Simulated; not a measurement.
Element substitutions in WSe2

The reference is WSe2 in the 2H-MoS2 type structure (space group P6_3/mmc, No. 194; a = 3.230 Å, c = 12.411 Å; layered, stacked along the Cartesian z axis).

Each row replaces one element on all its sites; cell and atoms are relaxed.

The values are results of PBEsol-D3(BJ), PAW, 420 eV (scalar-relativistic without spin-orbit coupling), earlier PAW set, not measurements.

```csv
variant,shortest interatomic distance,c/a ratio
base,2.511 Å,3.842
W → Re,2.514 Å,4.038
W → C,2.269 Å,3.840
W → Ta,2.568 Å,3.643
```

Whether these cells are dynamically stable was not tested. As relaxed here, ReSe2 and Se2C are hypothetical phases, not in the database extracts checked. The final runs are not spin-polarised. ReSe2 has a high density of states at the Fermi level and may be magnetic at this level.
